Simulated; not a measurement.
The slab is C(111) 1x1 surface, 12 top atoms, 3 bilayers, bottom bilayer H-capped and fixed, every top atom capped by H; cell 7.5 x 8.7 Å; two neighbouring H replaced by NH2; about 5 Å thick over the host's atoms, 36 atoms held. Calculation: PBE-D3(BJ) (plane waves to 420 eV, PAW). k mesh 2 x 1 x 1. The slab states were run without spin polarisation. Results hold for this slab, coverage and mesh. Each barrier is the saddle point's height over the relaxed start (climbing-image NEB, finished by a saddle search where needed); no vibrational corrections are included. The saddle order is not shown. The ends were relaxed from one prepared geometry each.

Structure at the top of the path for: the surface fragment of SiH4 exchanges a second ligand with a neighbouring N-H group, starting from the surface left by an earlier step (SiH4 exchanges a ligand with a surface N-H group and H2 forms), after H2 has left.

```yaml
crystal:
  lattice:
    - [7.54532, 0.00000, 0.00000]
    - [0.00000, 8.71259, 0.00000]
    - [0.00000, 0.00000, 24.00000]
  atoms:
    - { symbol: C, position: [0.99946, 0.99878, 0.27933] }
    - { symbol: C, position: [0.16667, 0.24907, 0.28121] }
    - { symbol: C, position: [0.16677, 0.08239, 0.25942] }
    - { symbol: C, position: [0.99966, 0.33337, 0.25951] }
    - { symbol: C, position: [0.16664, 0.08341, 0.19486] }
    - { symbol: C, position: [0.00025, 0.33296, 0.19489] }
    - { symbol: C, position: [0.00006, 0.16670, 0.17338] }
    - { symbol: C, position: [0.16667, 0.41667, 0.17355] }
    - { symbol: C, position: [0.00000, 0.16667, 0.10911] }
    - { symbol: C, position: [0.16667, 0.41667, 0.10911] }
    - { symbol: C, position: [0.16667, 0.25000, 0.08772] }
    - { symbol: C, position: [0.00000, 0.00000, 0.08772] }
    - { symbol: H, position: [0.16666, 0.24998, 0.04167] }
    - { symbol: H, position: [0.00000, 0.99998, 0.04167] }
    - { symbol: H, position: [0.99817, 0.99476, 0.32538] }
    - { symbol: C, position: [0.99941, 0.50034, 0.27951] }
    - { symbol: C, position: [0.16642, 0.75019, 0.27944] }
    - { symbol: C, position: [0.16646, 0.58358, 0.25947] }
    - { symbol: C, position: [0.99994, 0.83291, 0.25884] }
    - { symbol: C, position: [0.16705, 0.58299, 0.19492] }
    - { symbol: C, position: [0.00002, 0.83306, 0.19454] }
    - { symbol: C, position: [0.00015, 0.66660, 0.17329] }
    - { symbol: C, position: [0.16671, 0.91670, 0.17333] }
    - { symbol: C, position: [0.00000, 0.66667, 0.10911] }
    - { symbol: C, position: [0.16667, 0.91667, 0.10911] }
    - { symbol: C, position: [0.16667, 0.75000, 0.08772] }
    - { symbol: C, position: [0.00000, 0.50000, 0.08772] }
    - { symbol: H, position: [0.16666, 0.74998, 0.04167] }
    - { symbol: H, position: [0.00000, 0.49998, 0.04167] }
    - { symbol: H, position: [0.99605, 0.50256, 0.32548] }
    - { symbol: H, position: [0.16573, 0.75077, 0.32546] }
    - { symbol: C, position: [0.33386, 0.99897, 0.27940] }
    - { symbol: C, position: [0.50122, 0.24903, 0.27971] }
    - { symbol: C, position: [0.50021, 0.08295, 0.25905] }
    - { symbol: C, position: [0.33376, 0.33314, 0.26036] }
    - { symbol: C, position: [0.50004, 0.08313, 0.19467] }
    - { symbol: C, position: [0.33285, 0.33343, 0.19533] }
    - { symbol: C, position: [0.33328, 0.16686, 0.17355] }
    - { symbol: C, position: [0.49971, 0.41669, 0.17354] }
    - { symbol: C, position: [0.33333, 0.16667, 0.10911] }
    - { symbol: C, position: [0.50000, 0.41667, 0.10911] }
    - { symbol: C, position: [0.50000, 0.25000, 0.08772] }
    - { symbol: C, position: [0.33333, 0.00000, 0.08772] }
    - { symbol: H, position: [0.49999, 0.24998, 0.04167] }
    - { symbol: H, position: [0.33333, 0.99998, 0.04167] }
    - { symbol: H, position: [0.33491, 0.99717, 0.32541] }
    - { symbol: H, position: [0.50609, 0.24805, 0.32565] }
    - { symbol: C, position: [0.33369, 0.50054, 0.28197] }
    - { symbol: C, position: [0.50078, 0.75083, 0.27918] }
    - { symbol: C, position: [0.50061, 0.58346, 0.25957] }
    - { symbol: C, position: [0.33336, 0.83317, 0.25889] }
    - { symbol: C, position: [0.49957, 0.58304, 0.19494] }
    - { symbol: C, position: [0.33337, 0.83307, 0.19458] }
    - { symbol: C, position: [0.33330, 0.66657, 0.17337] }
    - { symbol: C, position: [0.50000, 0.91668, 0.17323] }
    - { symbol: C, position: [0.33333, 0.66667, 0.10911] }
    - { symbol: C, position: [0.50000, 0.91667, 0.10911] }
    - { symbol: C, position: [0.50000, 0.75000, 0.08772] }
    - { symbol: C, position: [0.33333, 0.50000, 0.08772] }
    - { symbol: H, position: [0.49999, 0.74998, 0.04167] }
    - { symbol: H, position: [0.33333, 0.49998, 0.04167] }
    - { symbol: H, position: [0.50343, 0.75676, 0.32520] }
    - { symbol: C, position: [0.66680, 0.99953, 0.27933] }
    - { symbol: C, position: [0.83237, 0.24967, 0.27928] }
    - { symbol: C, position: [0.83316, 0.08300, 0.25906] }
    - { symbol: C, position: [0.66659, 0.33328, 0.25883] }
    - { symbol: C, position: [0.83333, 0.08316, 0.19462] }
    - { symbol: C, position: [0.66657, 0.33321, 0.19459] }
    - { symbol: C, position: [0.66661, 0.16669, 0.17326] }
    - { symbol: C, position: [0.83336, 0.41666, 0.17333] }
    - { symbol: C, position: [0.66667, 0.16667, 0.10911] }
    - { symbol: C, position: [0.83333, 0.41667, 0.10911] }
    - { symbol: C, position: [0.83333, 0.25000, 0.08772] }
    - { symbol: C, position: [0.66667, 0.00000, 0.08772] }
    - { symbol: H, position: [0.83333, 0.24998, 0.04167] }
    - { symbol: H, position: [0.66666, 0.99998, 0.04167] }
    - { symbol: H, position: [0.66656, 0.99921, 0.32549] }
    - { symbol: H, position: [0.82616, 0.25071, 0.32536] }
    - { symbol: C, position: [0.66783, 0.49966, 0.27938] }
    - { symbol: C, position: [0.83339, 0.74961, 0.27922] }
    - { symbol: C, position: [0.83344, 0.58333, 0.25879] }
    - { symbol: C, position: [0.66721, 0.83341, 0.25880] }
    - { symbol: C, position: [0.83339, 0.58323, 0.19454] }
    - { symbol: C, position: [0.66683, 0.83324, 0.19450] }
    - { symbol: C, position: [0.66659, 0.66661, 0.17333] }
    - { symbol: C, position: [0.83342, 0.91666, 0.17320] }
    - { symbol: C, position: [0.66667, 0.66667, 0.10911] }
    - { symbol: C, position: [0.83333, 0.91667, 0.10911] }
    - { symbol: C, position: [0.83333, 0.75000, 0.08772] }
    - { symbol: C, position: [0.66667, 0.50000, 0.08772] }
    - { symbol: H, position: [0.83333, 0.74998, 0.04167] }
    - { symbol: H, position: [0.66666, 0.49998, 0.04167] }
    - { symbol: H, position: [0.67127, 0.49853, 0.32537] }
    - { symbol: H, position: [0.83350, 0.74943, 0.32538] }
    - { symbol: N, position: [0.34073, 0.50441, 0.34288] }
    - { symbol: H, position: [0.42657, 0.58373, 0.35795] }
    - { symbol: N, position: [0.16666, 0.24454, 0.34295] }
    - { symbol: H, position: [0.27109, 0.18278, 0.38216] }
    - { symbol: H, position: [0.04671, 0.20495, 0.35666] }
    - { symbol: Si, position: [0.24182, 0.39697, 0.39413] }
    - { symbol: H, position: [0.06016, 0.42904, 0.41759] }
    - { symbol: H, position: [0.32141, 0.20648, 0.42067] }
    - { symbol: H, position: [0.35838, 0.45250, 0.44113] }
```

* **Forward barrier**: 1.34 eV
* **Backward barrier**: 1.68 eV
* **Path length**: 6.33 Å
* **Band iterations**: 8
* **Movable images**: 7
* **Barrier without the D3 term at these geometries**: 1.37 eV
* **Cost of this run**: about 23 core-minutes (a rough figure)
